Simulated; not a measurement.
Consider ZrSi in a hypothetical rock salt structure (space group Fm-3m, No. 225; a = 5.341 Å).

The other end (x = 1) is SrSi in the same hypothetical rock salt structure (space group Fm-3m, No. 225): 31.64 Å³/atom, gap zero.

Calculations: Kohn–Sham DFT with the PBEsol functional, run with PAW and 420 eV plane waves, without spin-orbit coupling.

For the base:

```
Quantity            Value
---------------  --------
Volume per atom  19.05 Å³
```

One thing is altered: a fraction x = 0.75 of the Zr sites is given to Sr, ordered in a cell of 8 atoms (starting symmetry Cmmm) and fully relaxed.

Starting cell:

```
CELL_PARAMETERS angstrom
      0.00000    -3.05437    -3.05437
     -6.10874     3.05437    -3.05437
      6.10874     3.05437    -3.05437
ATOMIC_POSITIONS crystal
  Si 0.00000 0.00000 0.00000
  Si 0.50000 0.00000 0.50000
  Si 0.50000 0.50000 0.00000
  Si 0.00000 0.50000 0.50000
  Sr 0.00000 0.75000 0.25000
  Zr 0.50000 0.75000 0.75000
  Sr 0.50000 0.25000 0.25000
  Sr 0.00000 0.25000 0.75000
```

Problem. What happens to the mean first-shell distances?

Solution. The mean first-shell distances amounts to Zr–Si 2.710 Å (end compound 2.671 Å), Sr–Si 3.196 Å (end compound 3.163 Å). The relaxed cell is strongly distorted from rock salt: half of the Si atoms have joined in Si–Si pairs 2.40 Å long, so these means hide a wide spread of Sr–Si distances.

Problem. Estimate the effect on the volume per atom.

Solution. The volume per atom increases by 8.11 Å³, from 19.05 Å³ to 27.16 Å³. This is the volume of the distorted cell with Si–Si pairs, not of an undistorted rock salt alloy.

Each x is one ordered arrangement in a small cell, which overstates ordering effects compared with a random alloy. Each relaxation kept the symmetry of its starting cell; stability was not tested. No spin polarisation for Sr3ZrSi4.
